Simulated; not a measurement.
## Refining one setting for BaF2 (Fm-3m, 3 atoms in the cell)

```yaml
crystal:
  lattice:
    - [0.00000, 3.06462, 3.06462]
    - [3.06462, 0.00000, 3.06462]
    - [3.06462, 3.06462, 0.00000]
  atoms:
    - { symbol: Ba, position: [0.00000, 0.00000, 0.00000] }
    - { symbol: F, position: [0.25000, 0.25000, 0.25000] }
    - { symbol: F, position: [0.75000, 0.75000, 0.75000] }
```

Method: PBE0, default PAW files made with PBE (plane waves).

The starting cell comes from a database of computed structures (which also holds hypothetical and non-ambient phases and stackings), without a prior relaxation at this level. Its lattice was rescaled by a random factor within 2.5 % of one. The program's pressure includes its estimate of the finite-basis (Pulay) stress.

Held fixed: basis.ecutwfc = 420 eV; hamiltonian.xc = pbe0; hamiltonian.pseudopotentials = {kind: paw} (the program's default PAW files); scf.occupations.method = fixed.

One setting was refined from run 1 to run 5; energies are per atom, relative to the last run.

```tsv
run	ΔF (meV/atom)	pressure (GPa)	gap on the mesh (eV)	k-points	iterations
1	15.5	2.78	9.813	3	12
2	-0.03	2.33	9.761	4	13
3	0.02	2.32	9.676	8	13
4	-0.01	2.32	9.686	10	12
5	0.00	2.32	9.711	16	13
```

**Question.** The k-points column counts the symmetry-distinct points of uniform Γ-centred meshes (n × n × n). Which mesh did each run use?

**Answer.** From run 1 to run 5, kpoints.mp_grid.grid was 2 2 2, 3 3 3, 4 4 4, 5 5 5, 6 6 6.

Keys are those of the program.
